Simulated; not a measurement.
Subject: the reaction energy. Reaction: Bi (R-3m) + H2O (gas) + HCl (gas) → BiClO (P4/nmm) + 3/2 H2 (gas). Negative: the products are lower in energy.

BiClO (P4/nmm), 6 atoms in the cell, k-point mesh 10×10×6 on the run's own vectors.
```
CELL_PARAMETERS angstrom
      3.90570     0.00000     0.00000
      0.00000     3.90570     0.00000
      0.00000     0.00000     7.35112
ATOMIC_POSITIONS crystal
  Bi 0.50000 0.00000 0.32718
  Bi 0.00000 0.50000 0.67282
  Cl 0.00000 0.50000 0.14625
  Cl 0.50000 0.00000 0.85375
  O  0.00000 0.00000 0.50000
  O  0.50000 0.50000 0.50000
```

Bi (R-3m), 2 atoms in the cell, k-point mesh 16×16×16 on the run's own vectors. Conventional cell: a = 4.532 Å, b = 4.532 Å, c = 11.652 Å, α = 90.00°, β = 90.00°, γ = 120.00°.

An isolated H2 molecule (singlet) in a box of 11 × 11 × 13 Å.

An isolated H2O molecule (singlet) in a box of 11 × 13 × 13 Å.

An isolated HCl molecule (singlet) in a box of 11 × 11 × 13 Å.

Plane-wave PAW calculations with the program, its default PAW set, cutoff 420 eV, 500 eV for r2SCAN. The structures are at rest with PBE+D3(BJ); other levels are single points on them. HSE06 runs on coarser k-point meshes, mended by the PBE difference between the two meshes. Neutral cells; Fermi-Dirac smearing of at most 0.10 eV in the solids, energies taken to zero width. The lattices are those relaxed with PBE+D3(BJ), so at other levels the solids can be strained, which adds to the spread. A dispersion term (D3(BJ), or D4 for r2SCAN) was computed beside these levels and is taken off wherever the name lacks it. Nuclei at rest; no vibrational terms. Cells are local rest points, mostly with their start's symmetry. Spin-orbit coupling is left out.

Task: Give the value at the level r2SCAN+D4.

Result: -0.98 eV, for Bi (R-3m) + H2O (gas) + HCl (gas) → BiClO (P4/nmm) + 3/2 H2 (gas).

Task: How does the value move with the functional?

Result: 
```csv
Method,value (eV),less r2SCAN+D4
PBE,-0.35,0.63
r2SCAN,-0.79,0.19
HSE06,-0.09,0.89
```

The levels shown span 0.89 eV, from r2SCAN+D4 (-0.98) to HSE06 (-0.09).
